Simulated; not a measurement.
**NaBr with two functionals, pressure 60 GPa**

Consider NaBr in the rock salt structure (space group Fm-3m, No. 225; a = 6.036 Å).

(Cell as relaxed with PBE.)

Levels (PAW): PBE (420 eV, without spin-orbit coupling); PBEsol (420 eV, scalar-relativistic without spin-orbit coupling).

Each level relaxes its own structure.

```csv
base,PBE,PBEsol
volume per atom,27.49 Å³,26.03 Å³
lattice parameter a,6.036 Å,5.927 Å
band gap,4.07 eV,4.07 eV
```

One thing is altered: cell and atoms relaxed at a pressure of 60 GPa.

```json
[
 {"quantity": "smallest direct gap", "PBE": "6.89 eV", "PBEsol": "6.68 eV"},
 {"quantity": "electron mass", "PBE": "1.1 mₑ along k, 0.26 mₑ across (at X)", "PBEsol": "1.1 mₑ along k, 0.25 mₑ across (at X)"},
 {"quantity": "shift of the gap caused by the change", "PBE": "+1.04 eV", "PBEsol": "+0.74 eV"},
 {"quantity": "hole mass (degenerate bands, along [100])", "PBE": "0.30, 0.99, 0.99 mₑ (at Γ)", "PBEsol": "0.29, 0.94, 0.94 mₑ (at Γ)"}
]
```

PBE's smallest direct gap lies 0.218 eV above PBEsol's; PBE's shift of the gap caused by the change lies 0.30 eV above PBEsol's. Neither level is exact; PBEsol is the comparison here, not a measurement.

Load acts through the strain it causes; cell and atoms are relaxed under it. Masses are band curvatures over ±0.01 Å⁻¹ around the edge. Along k means along the line from Γ to the band edge. No phonon test of stability was made. No other phases were tried under pressure.
